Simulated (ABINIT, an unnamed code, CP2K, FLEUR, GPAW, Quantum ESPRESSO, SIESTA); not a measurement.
BaN2 (C2/c, 6 atoms in the cell) computed with different codes at matched settings

Self-consistent single point.

```
CELL_PARAMETERS angstrom
      3.60853    -2.24007     0.00000
      3.60853     2.24007     0.00000
     -1.91796     0.00000     7.10333
ATOMIC_POSITIONS crystal
  Ba 0.20407 0.79593 0.75000
  Ba 0.79593 0.20407 0.25000
  N  0.44393 0.15001 0.54520
  N  0.55607 0.84999 0.45480
  N  0.84999 0.55607 0.95480
  N  0.15001 0.44393 0.04520
```

All programs got the same cell, k-point mesh and kind of occupations (in the unnamed code's words: kpoints.mp_grid.grid = 6 6 4; scf.occupations.method = fermi_dirac; scf.occupations.width = 0.1 eV); potentials, basis and cutoffs are each program's usual ones.

| code | model | pressure (GPa) | largest force (eV/Å) | k-points | cutoff |
|---|---|---|---|---|---|
| unnamed code | PBEsol, PAW files made with PBE | -4.97 | 0.567 | 47 | 420 eV |
| FLEUR | PBEsol, all-electron FLAPW (FLEUR), scalar-relativistic valence | – | 0.311 | 47 | Kmax 4.8 1/bohr |
| SIESTA | GGA PBEsol, numerical atomic orbitals DZP, PseudoDojo PBEsol standard norm-conserving potentials (rewritten from UPF to PSML) | 1.81 | 4.160 | 89 | grid 400 Ry |
| Quantum ESPRESSO | PBEsol, GBRV 1.5 ultrasoft (PBESOL) pseudopotentials | -3.91 | 0.287 | 47 | 40 Ry |
| ABINIT | PBEsol, norm-conserving pseudopotentials (PseudoDojo nc-sr-04 PBEsol standard) | -4.41 | 0.256 | 47 | 42 Ha |
| CP2K | PBEsol, GPW, DZVP-MOLOPT-SR-GTH basis, GTH-PBE potentials (GTH_POTENTIALS) | -2.01 | 0.727 | 76 | grid 500 Ry |
| GPAW | PBEsol, GPAW PAW datasets PBEsol (made by gpaw-setup) | – | 0.561 | 47 | 950 eV |

Size of the force on each atom (eV/Å): Sizes of forces hide their directions.

```
code                Ba1    Ba2     N3     N4     N5     N6
----------------  -----  -----  -----  -----  -----  -----
unnamed           0.247  0.247  0.567  0.567  0.567  0.567
FLEUR             0.252  0.252  0.311  0.311  0.311  0.311
SIESTA            0.322  0.322  4.160  4.160  4.160  4.160
Quantum ESPRESSO  0.207  0.207  0.287  0.287  0.287  0.287
ABINIT            0.256  0.256  0.225  0.225  0.225  0.225
CP2K              0.188  0.188  0.727  0.727  0.727  0.727
GPAW              0.207  0.207  0.561  0.561  0.561  0.561
```

A dash marks a value that a program does not give, or that is left out as unsure.

No clean gap comes from the unnamed code, SIESTA, Quantum ESPRESSO, ABINIT, CP2K and GPAW: levels at the Fermi energy touch, overlap or are partly filled at this smearing.

The spread over the programs that give each value: pressure within 6.78 GPa; largest force within 3.904 eV/Å.

The starting cell comes from a database of computed structures (which also holds hypothetical and non-ambient phases and stackings), without a prior relaxation at this level. Its lattice was rescaled by a random factor within 2.5 % of one. On the unnamed code's run: In the base run, with a pressure of about -5 GPa the cell is away from its equilibrium volume at this level. The run gives no clean gap (levels at the Fermi energy touch, overlap or are partly filled at this smearing), which alone does not show that the compound is a metal.

### Question
Why do the programs differ, and what cannot be compared?

### Answer
Differences of this kind can come from the potentials, where these differ, and from what each basis and cutoff leave unconverged. The zero of total energies and Fermi levels follows the potentials and each program's conventions, so they are not compared here. SIESTA and CP2K use small atom-centred bases, whose incompleteness enters pressures, forces and empty levels differently from a plane-wave cutoff. FLEUR treats all electrons, but the usual bases taken here (sphere radii, linearisation, local orbitals, empty states) were not tested for convergence, so the values are no reference for the others. The unnamed code's pressure is given at a fixed set of plane waves, as the other plane-wave codes print theirs; with its correction for the finite basis it is -4.76 GPa (the shift of 0.21 GPa shows how far the cutoff is from converged). The pressure of GPAW is left out: its cutoff lies under the one at which its stress was checked. The programs reduce the same mesh by symmetry to different extents, which changes the work and not the result. In the pressure, SIESTA (by 6.22) and CP2K (by 2.40) lie more than 1 GPa from the median of the plane-wave programs.

Keys are those of the unnamed code.
